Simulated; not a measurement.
Input:

```
CELL_PARAMETERS angstrom
     -0.04009     2.63773     2.72637
      2.63773    -0.04009     2.72637
      2.59764     2.59764     0.00000
ATOMIC_POSITIONS crystal
  Zn 0.99714 0.99714 0.00286
  S  0.25286 0.25286 0.24714
```

The numbers are results of r2SCAN with spin-orbit coupling, rigid bands (plane waves, PAW), not measurements. Condition of this run: uniaxial stress along [110] of 3 GPa (compression positive) (the target of the relaxation). Cell: cell and atoms relaxed with PBEsol, then loaded as said.

Problem. What conductivity effective mass do dilute electrons have at 300 K?

Solution. 0.21 mₑ.

Problem. What conductivity effective mass do dilute holes have at 300 K?

Solution. 0.45 (x), 0.45 (y), 0.79 (z) mₑ, from the diagonal elements of the conductivity tensor. Its xy element is nearly as large as xx, so the plane is far from isotropic: holes are light along [110], the axis of the load, and heavy along [1-10].

Problem. And the band gap?

Solution. 2.68 eV at this level; semilocal functionals usually fall short of the measured gap.

Rigid bands, one relaxation time for all states, no polarons. Geometry: cell and atoms relaxed with PBEsol.

This is zincblende ZnS (space group No. 216 without load), whose symmetry the uniaxial stress lowers to Imm2.
